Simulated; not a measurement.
Start of a relaxation of (ZnSe)4/(ZnTe)5 zinc blende (111) superlattice on ZnSe:

```yaml
crystal:
  lattice:
    - [4.05376, 0.00000, 0.00000]
    - [-2.02688, 3.51066, 0.00000]
    - [0.00000, 0.00000, 31.94427]
  atoms:
    - { symbol: Zn, position: [0.00000, 0.00000, 0.00000] }
    - { symbol: Se, position: [0.00000, 0.00000, 0.07771] }
    - { symbol: Zn, position: [0.33333, 0.66667, 0.10361] }
    - { symbol: Se, position: [0.33333, 0.66667, 0.18132] }
    - { symbol: Zn, position: [0.66667, 0.33333, 0.20722] }
    - { symbol: Se, position: [0.66667, 0.33333, 0.28493] }
    - { symbol: Zn, position: [0.00000, 0.00000, 0.31083] }
    - { symbol: Se, position: [0.00000, 0.00000, 0.38854] }
    - { symbol: Zn, position: [0.33333, 0.66667, 0.41444] }
    - { symbol: Te, position: [0.33333, 0.66667, 0.50227] }
    - { symbol: Zn, position: [0.66667, 0.33333, 0.53155] }
    - { symbol: Te, position: [0.66667, 0.33333, 0.61939] }
    - { symbol: Zn, position: [0.00000, 0.00000, 0.64866] }
    - { symbol: Te, position: [0.00000, 0.00000, 0.73650] }
    - { symbol: Zn, position: [0.33333, 0.66667, 0.76578] }
    - { symbol: Te, position: [0.33333, 0.66667, 0.85361] }
    - { symbol: Zn, position: [0.66667, 0.33333, 0.88289] }
    - { symbol: Te, position: [0.66667, 0.33333, 0.97072] }
```

Level of theory: PBE (plane waves to 420 eV, PAW). Scalar-relativistic, without spin–orbit coupling. Its k-point mesh 9×9×1, Fermi–Dirac width 0.01 eV.

Held fixed: cell quantities a, b, angles; free forces relaxed under 0.02 eV/Å.

Question: What does it relax into, and how much energy is released?

Answer: The energy falls by 0.372 eV, and the end has space group P3m1, which the start had and the run cannot lower.

```yaml
crystal:
  lattice:
    - [4.05376, 0.00000, 0.00000]
    - [-2.02688, 3.51066, 0.00000]
    - [0.00000, 0.00000, 31.88528]
  atoms:
    - { symbol: Zn, position: [0.00000, 0.00000, 0.00111] }
    - { symbol: Se, position: [0.00000, 0.00000, 0.07840] }
    - { symbol: Zn, position: [0.33333, 0.66667, 0.10436] }
    - { symbol: Se, position: [0.33333, 0.66667, 0.18221] }
    - { symbol: Zn, position: [0.66667, 0.33333, 0.20820] }
    - { symbol: Se, position: [0.66667, 0.33333, 0.28603] }
    - { symbol: Zn, position: [0.00000, 0.00000, 0.31200] }
    - { symbol: Se, position: [0.00000, 0.00000, 0.38987] }
    - { symbol: Zn, position: [0.33333, 0.66667, 0.41598] }
    - { symbol: Te, position: [0.33333, 0.66667, 0.49947] }
    - { symbol: Zn, position: [0.66667, 0.33333, 0.53355] }
    - { symbol: Te, position: [0.66667, 0.33333, 0.61633] }
    - { symbol: Zn, position: [0.00000, 0.00000, 0.65043] }
    - { symbol: Te, position: [0.00000, 0.00000, 0.73323] }
    - { symbol: Zn, position: [0.33333, 0.66667, 0.76735] }
    - { symbol: Te, position: [0.33333, 0.66667, 0.85015] }
    - { symbol: Zn, position: [0.66667, 0.33333, 0.88427] }
    - { symbol: Te, position: [0.66667, 0.33333, 0.96702] }
```
